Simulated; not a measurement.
Cell and atoms of amorphous carbon (C$_{48}$):

```xyz
48
Lattice="7.3164 0.3310 0.3539 0.3310 7.1796 -0.0830 0.3539 -0.0830 7.4889" Properties=species:S:1:pos:R:3 pbc="T T T"
C      6.6945     5.7292     4.0016
C      2.3891     6.6282     0.8317
C      2.5058     4.7336     3.8587
C      2.6064     0.4964     6.7193
C      1.0726     2.7104     1.2595
C      4.7853     4.6886     4.9690
C      6.0952     2.9189     1.7152
C      7.4194     7.4435     0.5519
C      4.7287     1.1483     5.9053
C      7.0935     5.1793     5.3711
C      5.9322     4.6096     5.9213
C      1.0557     4.8536     5.6891
C      4.6064     5.6758     2.5990
C      3.5012     5.2918     5.8776
C      4.7393     6.7848     0.2205
C      4.7723     2.6852     2.0244
C      5.3126     6.3870     1.4787
C      5.4603     2.0274     5.1086
C      3.2857     1.4362     5.9726
C      6.8040     0.4828     6.9248
C      0.5017     3.3978     0.1236
C      3.1329     2.8677     5.3931
C      6.7875     1.6403     4.7232
C      3.1665     5.4865     2.7728
C      2.1638     5.6125     5.0386
C      4.1579     2.5719     3.2574
C      6.3817     3.6014     0.5194
C      5.4245     0.3373     6.8576
C      7.3194     2.5238     2.3811
C      1.4899     6.8962     4.5611
C      7.3089     6.5555     2.9961
C      2.3208     6.4507     2.1769
C      1.1517     0.1734     0.1566
C      5.6800     3.9350     7.1279
C      4.5086     3.0567     4.6160
C      3.1203     3.9611     6.5096
C      2.7650     2.5457     3.0468
C      7.4665     0.7460     5.6486
C      4.2865     3.5844     7.4343
C      2.3378     3.3767     4.1255
C      6.7105     6.7783     1.7009
C      5.3447     5.3816     3.7653
C      7.4843     1.6504     3.4983
C      2.4219     2.6465     1.6938
C      3.7409     6.4308     7.1837
C      1.2385     7.0954     3.0662
C      3.6929     2.9037     1.0520
C      1.5979     4.0809     6.7453
```

Method: PBE-D3(BJ), scalar-relativistic without spin-orbit coupling (plane waves to 420 eV, PAW).

It comes from a melt-quench run on a machine-learned potential (CHGNet), relaxed afterwards by DFT. The hot cell started wider than the set density and was brought back towards it in steps. It is the lowest in DFT energy of 2 quenches. It is a model cell: composition and starting density were chosen by hand, and all elements were melted together. The geometry includes D3(BJ) dispersion. A short ab initio anneal came between quench and relaxation. Its density started from a set value of 2.42 and ended at 2.44 g/cm³. The simulated quench (nominally 1600 K/ps over its main leg) is rapid and tends to freeze in more defects than a deposited or slowly cooled glass has. One small periodic cell is one sample of the glass; other quenches scatter about these values. Volume and shape were free in the relaxation. Stress components on the final sampling reach 1.2 GPa. On a 2×2×2 Γ-centred mesh force components of up to 0.61 eV/Å stay, since the relaxation ran on one k-point at (1/4, 1/4, 1/4).

Cut-offs for bonds: C-C 1.83 Å.

### Question
Give the coordination numbers, mean bond lengths and angles.

### Answer

```yaml
Mean coordination of C: 3.17 (40 with 3, 8 with 4)
Mean C-C bond: 1.470 Å (spread 0.079 Å, 76 counted)
Bond angle at C: mean 116.2°, spread 11.6°
```

### Question
Which atoms depart from the most common coordination of their element?

### Answer
C6 has 4 (C11 1.49 Å, C42 1.50 Å, C14 1.68 Å, C35 1.69 Å); C14 has 4 (C36 1.52 Å, C25 1.61 Å, C6 1.68 Å, C45 1.75 Å); C22 has 4 (C19 1.55 Å, C36 1.56 Å, C40 1.58 Å, C35 1.59 Å); C25 has 4 (C12 1.49 Å, C3 1.51 Å, C30 1.53 Å, C14 1.61 Å); C35 has 4 (C26 1.48 Å, C18 1.49 Å, C22 1.59 Å, C6 1.69 Å); C36 has 4 (C14 1.52 Å, C39 1.54 Å, C48 1.55 Å, C22 1.56 Å); C45 has 4 (C15 1.48 Å, C2 1.52 Å, C4 1.58 Å, C14 1.75 Å); C46 has 4 (C30 1.53 Å, C32 1.54 Å, C31 1.58 Å, C43 1.59 Å).
